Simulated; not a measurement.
Structure of amorphous Ti20O38 (periodic cell):

```
Ti10O19
1.0
    9.24043     0.00000     0.00000
    0.00000     9.24043     0.00000
    0.00000     0.00000     9.24043
Ti O
20 38
Direct
  0.23163   0.48744   0.56508
  0.76252   0.12878   0.92679
  0.31400   0.91804   0.88611
  0.77605   0.45753   0.90625
  0.30985   0.06129   0.48165
  0.39916   0.52622   0.87662
  0.01140   0.28114   0.46469
  0.40514   0.56189   0.25838
  0.36823   0.22788   0.11874
  0.99768   0.35087   0.10945
  0.80554   0.62148   0.59897
  0.68777   0.27543   0.58173
  0.60996   0.79606   0.87502
  0.35116   0.22535   0.77838
  0.43932   0.71950   0.57753
  0.09376   0.78016   0.42519
  0.68078   0.29237   0.22912
  0.84273   0.87095   0.14006
  0.51314   0.90752   0.24587
  0.14045   0.68288   0.09910
  0.63777   0.16226   0.08195
  0.93356   0.27846   0.94292
  0.70236   0.93403   0.26698
  0.91539   0.27494   0.28410
  0.47469   0.87594   0.02430
  0.89645   0.02082   0.03223
  0.21518   0.26043   0.49783
  0.63988   0.72918   0.64557
  0.71073   0.29883   0.80399
  0.53001   0.70245   0.25794
  0.77379   0.43539   0.11117
  0.25871   0.41186   0.75135
  0.30524   0.10612   0.95837
  0.91671   0.75276   0.49949
  0.02891   0.47180   0.51030
  0.71774   0.46036   0.51997
  0.38786   0.08312   0.26804
  0.16113   0.82164   0.95593
  0.30577   0.02802   0.69837
  0.32551   0.58643   0.05338
  0.42939   0.88610   0.45312
  0.21178   0.69694   0.57170
  0.65172   0.20088   0.40317
  0.49051   0.23527   0.64307
  0.00971   0.79511   0.22180
  0.41049   0.53435   0.47241
  0.87438   0.57124   0.77374
  0.40790   0.74695   0.78650
  0.75614   0.75603   0.00863
  0.48925   0.37803   0.22216
  0.19053   0.30376   0.15155
  0.67655   0.98123   0.82491
  0.59686   0.56185   0.88265
  0.43707   0.33028   0.93835
  0.21860   0.65346   0.29293
  0.88271   0.20531   0.58653
  0.13991   0.97378   0.44151
  0.02475   0.54060   0.04520
```

Computed with PBE, scalar-relativistic without spin-orbit coupling (plane waves to 420 eV, PAW). Neutral PBE cell, which sets geometry, pressure and energy: sampling: a 2×2×2 Γ-centred mesh; Fermi-Dirac width 0.01 eV; collinear spin, started from moments on atoms. The usual formal charges leave 4 electrons over, so the level spacing at the Fermi energy parts defect or band states and needn't be the band gap. In the spin-polarised cell the level spacing at the Fermi energy can part levels of unlike spin.

The cell was made by melting and quenching with the CHGNet potential and then relaxed with DFT. O atoms were pushed apart under 1.9 Å during the dynamics, to hinder bonds among them. The hot cell started wider than the set density and was brought back towards it in steps. It is the lowest in DFT energy of 2 quenches. It is a model cell: composition and starting density were chosen by hand, and all elements were melted together. No dispersion term was used. Its density started from a set value of 3.25 and ended at 3.29 g/cm³. The simulated quench (nominally 480 K/ps over its main leg) is rapid and tends to freeze in more defects than a deposited or slowly cooled glass has. Values belong to this one cell and scatter from quench to quench. The volume was free in the relaxation, at fixed shape.

Task: Give the pressure, the energy against reference phases and the spacing of the highest filled and lowest empty levels.

Result: 
```json
{
  "Pressure on a 2×2×2 Γ-centred mesh": "0.03 GPa",
  "Largest force and stress component on that mesh (the relaxation ran on the zone centre alone)": "0.20 eV/Å and 1.3 GPa",
  "Energy relative to anatase TiO2 + Ti2O3 (R-3c) (lowest mix at this level among the phases computed, not always the ambient ones)": "0.141 eV/atom",
  "Level spacing at the Fermi energy on a 2×2×2 Γ-centred mesh (PBE)": "within the smearing (under twice its width)",
  "net_moment": "2.00 μB (unpaired spins of both signs, a broken-symmetry state)"
}
```

Task: At PBE and the zone centre, how localised are the states just below and above the Fermi level (participation number: the atoms over which a state spreads)?

Result: The highest filled state is spread over 15.8 atoms' worth, largest on Ti19, with weights by element (charge in smoothed Voronoi cells) Ti 0.82, O 0.18. The lowest empty state is spread over 18.4 atoms' worth, largest on Ti19, with weights by element (charge in smoothed Voronoi cells) Ti 0.83, O 0.17.

The spare electrons fill defect levels or the bottom of the conduction band, and the levels at the Fermi energy are partly filled.

Bonds are counted up to Ti-Ti 3.12 Å, Ti-O 2.38 Å, O-O 1.58 Å. Two cations that share two anions don't count as bonded, nor two that share one unless they lie closer than Ti-Ti 3.04 Å.

A PBE run started with 1 μB on atoms that lack a bond or may hold spare charge kept moments and lay lower, so the cell was relaxed again with them.
